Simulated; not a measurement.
Worked example: self-consistent single point of the (100) slab of CdS (cut from a parent of space group no. 186; 12 atoms in the cell) in the unnamed code.

Method: r2SCAN, PAW files made with PBE (plane waves; the unnamed code).

```
CdS
1.0
    4.26014     0.00000     0.00000
    0.00000     6.92809     0.00000
    0.00000     0.00000    22.42410
Cd S
6 6
Direct
  0.00000   0.50022   0.36583
  0.50000   0.00022   0.31216
  0.50000   0.50022   0.52684
  0.00000   0.00022   0.47317
  0.00000   0.50022   0.68784
  0.50000   0.00022   0.63417
  0.00000   0.87678   0.36583
  0.50000   0.37678   0.31216
  0.50000   0.87678   0.52684
  0.00000   0.37678   0.47317
  0.00000   0.87678   0.68784
  0.50000   0.37678   0.63417
```

Reference input (self-consistent single point, DFT, PBE, plane waves, PAW files): basis.ecutwfc = 30.9 Ry; kpoints.mp_grid.grid = 5 3 1; hamiltonian.xc = pbe; hamiltonian.pseudopotentials = {kind: paw} (the program's default PAW files); scf.occupations.method = gaussian; scf.occupations.width = 0.0037 Ry. This run's input differs from it in these lines:

Unnamed-code input:
```diff
@@ -19,3 +19,3 @@
 basis:
-  ecutwfc: 30.9 Ry
+  ecutwfc: 36.7 Ry
 kpoints:
@@ -23,3 +23,3 @@
 hamiltonian:
-  xc: pbe
+  xc: r2scan
   pseudopotentials: { paw: { folder: ./paw }, kind: paw }
```

The program printed (abridged):

```
SCF iter   1: F=—  HF=-55054.691891 eV  |F-HF|=—  |Δ(HF+E_count)|=         —  Δρ=2.90e-2  dr2=1.33e1  dr2_τ=3.86e-1  ethr=3.10e-3  ⟨swp⟩=8.5  Hψ=2560  notcnv=0  defer=17
all-band conjugate gradients solve this SCF's bands
preconditioner: auto → Resta (q_TF=auto, 2.144 Å⁻¹)
SCF iter   2: F=—  HF=-55051.285761 eV  |F-HF|=—  |Δ(HF+E_count)|=    3.41e0  Δρ=1.26e-2  dr2=1.22e0  dr2_τ=1.16e-1  ethr=3.10e-3  ⟨swp⟩=3.2  Hψ=1065  notcnv=0  defer=53
   [... lines left out ...]
SCF iter   7: F=—  HF=-55051.362256 eV  |F-HF|=—  |Δ(HF+E_count)|=   1.25e-4  Δρ=1.58e-5  dr2=3.21e-6  dr2_τ=9.34e-8  ethr=2.57e-8  ⟨swp⟩=2.0  Hψ=837  notcnv=0  defer=53
SCF iter   8: F=—  HF=-55051.362258 eV  |F-HF|=—  |Δ(HF+E_count)|=   2.58e-6  Δρ=7.88e-6  dr2=9.46e-7  dr2_τ=6.17e-8  ethr=2.06e-9  ⟨swp⟩=2.7  Hψ=827  notcnv=0  defer=53
SCF iter   9: F=-55051.362258 eV  HF=-55051.362258 eV  |F-HF|=7.49e-10  |Δ(HF+E_count)|=   1.98e-8  Δρ=2.51e-6  dr2=6.15e-8  dr2_τ=5.57e-9  ethr=6.41e-11  ⟨swp⟩=17.7  Hψ=3757  notcnv=0
SCF 1 converged in 9 iterations: F = -55051.362258 eV  dr2 = 6.15e-8
Free energy (F): -55051.362258 eV
Internal energy: -55051.362258 eV  (E = F + TS)
E sigma→0 (E₀):  -55051.362258 eV
Fermi energy:    0.633082 eV
--- Forces (eV/Å), atoms counted from 1 ---
  atom   1  Cd     0.00000000    -0.46692764    -0.42620365
  atom   2  Cd     0.00000000     1.03019498     1.13916238
  atom   3  Cd     0.00000000     0.15478769    -0.33662810
  atom   4  Cd     0.00000000     0.15478769     0.33662810
  atom   5  Cd     0.00000000     1.03019498    -1.13916238
  atom   6  Cd     0.00000000    -0.46692764     0.42620365
  atom   7  S     -0.00000000    -0.22263372    -0.81905625
  atom   8  S      0.00000000    -0.44412170    -0.02481073
  atom   9  S      0.00000000    -0.05127630    -0.45335024
   [... lines left out ...]
  atom  12  S     -0.00000000    -0.22263372     0.81905625
--- Stress (GPa, compression-positive) ---
       -1.966974       0.000000       0.000000
        0.000000      -2.540158       0.000000
        0.000000       0.000000      -0.688745
  P = ⅓ Tr σ = -1.7320 GPa (-17.320 kbar)
  The stress holds the Pulay correction. Without it, at fixed plane waves, as pw.x and ABINIT print it: P = -1.7605 GPa
```

The run converged in 9 iterations. Against the reference run the largest force goes from 1.373 to 1.536 eV/Å and the gap on the mesh goes from 0.800 to 1.137 eV.

The starting cell comes from a database of computed structures (which also holds hypothetical and non-ambient phases and stackings), without a prior relaxation at this level. The slab is cut from that crystal, and its faces are unrelaxed. Its lattice was rescaled in the plane by a random factor within 2.5 % of one. Spin polarisation is off, though cut faces can carry moments; a gap of a slab can lie between surface states. Forces in this geometry exceed 1 eV/Å. The cutoff lies below the one recommended for these files.

Cost on one core of a shared machine: roughly 2 min.
